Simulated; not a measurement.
Results of r²SCAN+SOC (PAW) for cubic perovskite CsSnI₃ (cubic high-temperature phase).

Input file:

Input:
```yaml
crystal:
  lattice:
    - [6.1845899852, 0.0, 0.0]
    - [0.0, 6.1845899852, 0.0]
    - [0.0, 0.0, 6.1845899852]
  atoms:
    - { symbol: Cs, position: [0.0, 0.0, 0.0] }
    - { symbol: Sn, position: [0.5, 0.5, 0.5] }
    - { symbol: I, position: [0.5, 0.0, 0.5] }
    - { symbol: I, position: [0.0, 0.5, 0.5] }
    - { symbol: I, position: [0.5, 0.5, 0.0] }
basis:
  ecutwfc: 560
  ecutrho_ratio: 4
  xc_grid: 3
kpoints:
  mp_grid: { grid: [6, 6, 6] }
hamiltonian:
  xc: r2scan
  dispersion: none
  pseudopotentials: { kind: paw }
scf:
  occupations: { method: fermi_dirac, width: 0.01 }
  convergence: { dr2_threshold: 0.0000000005 }
output:
  forces: true
  stress: true
  eigenvalues: true
magnetization:
  noncollinear: true
  spin_orbit: true
```

**Question.** How many irreducible k-points, plane waves at Γ does the program set up, and what pressure does the run end with?

**Answer.** 20 irreducible k-points, 7123 plane waves at Γ; P = 0.35 GPa, so the cell is compressed and would expand at this level.

Excerpt of the program's output:

```
Crystal: 5 atoms, lattice volume = 236.555 Å³
Basis set: ecut = 560 eV, 7123 PW (Γ), exchange–correlation on 144×144×144 points (27 copies of the dense FFT grid, shifted against one another)
Bands: 90, of which v1, the nominal top of the filled ones, is band 74 counted from 1 (73 counted from 0)
Symmetry: 48 space group operations + 48 with time reversal
k-points: 20 of 216
Initial density: superposition of atomic densities (chi_scale 0.1, normalization cell, long waves kept (reshape's long-wave potential 0.00 eV rms))
Functional: x = r2scan, c = r2scan; τ floored in thin density (d = 2e-4 eV/Å³)
spin=Noncollinear: Resta preconditioning applied to the charge; magnetization (m_x, m_y, m_z) channels mix plain (no charge-response kernel on spin).
SCF 1 converged in 11 iterations: F = -34254.800439 eV  dr2 = 1.25e-11
SCF converged after 11 iterations
Free energy (F): -34254.800439 eV
Internal energy: -34254.800323 eV  (E = F + TS)
E sigma→0 (E₀):  -34254.800381 eV
Fermi energy:    5.497186 eV
--- Forces (eV/Å), atoms counted from 1 ---
  atom   1  Cs    -0.00000000     0.00000000    -0.00000000
  atom   2  Sn     0.00000000    -0.00000000     0.00000000
  atom   3  I     -0.00000000    -0.00000000    -0.00000000
  atom   4  I      0.00000000     0.00000000     0.00000000
  atom   5  I     -0.00000000    -0.00000000     0.00000000
--- Stress (GPa, compression-positive) ---
        0.347599       0.000000       0.000000
       -0.000000       0.347599       0.000000
       -0.000000       0.000000       0.347599
  P = ⅓ Tr σ = 0.3476 GPa (3.476 kbar)
```

The cell is one volume of an energy–volume scan, off the minimum.

The PAW data were made under PBE.

Note: this is a single point with the atoms on their ideal cubic sites, where symmetry makes the forces vanish, so the cell can be a saddle point above a distorted one.

The program is an electronic-structure code.
